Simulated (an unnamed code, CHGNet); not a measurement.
For cubic perovskite PbTiO3 (cubic high-temperature phase), the machine-learned potential CHGNet 0.3.0 (trained on PBE and PBE+U data) gives:

| Item | Result |
|---|---|
| lattice parameter a | 3.975 Å |
| elastic constant C11 | 231 GPa |
| elastic constant C44 | 77.1 GPa |
| polycrystal shear modulus | 74.3 GPa |

Question: What does PBE0 (unnamed code, plane waves, PAW) give for the same quantities?

Answer: 
- lattice constant a: 3.922 Å (falls by 1.3 %)
- elastic constant C11: 327 GPa (rises by 42 %)
- elastic constant C44: 115 GPa (goes up by 49 %)
- Voigt–Reuss–Hill shear modulus: 107 GPa (rises by 44 %)

For comparison: lattice constant a 3.93 Å (measured, 0 K, cubic phase extrapolated to 0 K; as tabulated in Bilc et al. (2008), arXiv:0805.0753).

Changes are worked out from the printed values.

Unless a cell is named, each level is at its own relaxed cell (CHGNet 0.3.0 12.56, PBE0 12.07 Å³/atom).

Levels without +SOC leave out spin–orbit coupling, which shifts energies and cells of such heavy elements.

Caveats: the relaxation could not lower the start's symmetry, so the cell can be a saddle point above a distorted one (CHGNet 0.3.0, PBE0). The unnamed code's density-functional and Hartree–Fock values are scalar-relativistic unless marked +SOC, with PAW data made under PBE.
